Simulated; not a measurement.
**InSb in the zinc blende structure (space group F-43m, No. 216)**

InSb has the cubic space group F-43m (No. 216), the zinc blende structure, Pearson symbol cF8. Cell: a = 6.6350 Å, b = 6.6350 Å, c = 6.6350 Å, α = 90.00°, β = 90.00°, γ = 90.00°. Sb on 4c has 4 In at 2.873 Å (tetrahedral). In on 4a has 4 Sb at 2.873 Å (tetrahedral). (Neighbours: up to the widest gap in distance over summed covalent radii, below 1.35, at either atom; cation-cation and far metal-metal contacts left out.)
(The calculation used a cell of 2 atoms; values per cell refer to that cell.)

The values are results of PBE, PAW, 420 eV (no spin-orbit coupling), earlier PAW set, not measurements. Settings: 12×12×12 k-points, 0.05 eV Fermi–Dirac smearing.

| Quantity | Result |
|---|---|
| Volume per atom | 36.51 Å³ |
| Density | 5.38 g/cm³ |
| Band gap | zero |
| Total energy | -6041.371 eV/atom (σ→0; compares only within this code and set-up) |

With Sb present, leaving out spin-orbit coupling can change the band edges. No phonon test of stability was made. All final runs are without spin polarisation. The zero or small gap of InSb can change with the level of theory.
